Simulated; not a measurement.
Consider the following.

```xyz
2
Lattice="-0.0395 3.0428 3.1134 3.0428 -0.0395 3.1134 3.0032 3.0032 0.0000" Properties=species:S:1:pos:R:3 pbc="T T T"
Al     0.0000     0.0000     0.0125
Sb     4.5049     4.5049     4.6577
```

Calculation: PBEsol with spin-orbit coupling, rigid bands (plane waves, PAW). Condition of this run: uniaxial stress along [110] of 2 GPa (compression positive) (the target of the relaxation). Cell: cell and atoms relaxed with PBEsol, then loaded as said.

Question: What conductivity effective mass do dilute holes have at 300 K?

Answer: 0.22 (x), 0.22 (y), 0.39 (z) mₑ, from the diagonal of the conductivity tensor along the cubic axes. The equal x and y values don't mean an isotropic plane: the xy term is nearly as large as the diagonal one, and holes are much lighter along the stress, [110], than along [1-10].

Question: What conductivity effective mass do dilute electrons have at 300 K?

Answer: 0.44 (x), 0.44 (y), 0.27 (z) mₑ.

Question: And the band gap?

Answer: 0.76 eV at this level; semilocal functionals usually fall short of the measured gap.

Rigid bands, one relaxation time for all states, no polarons.
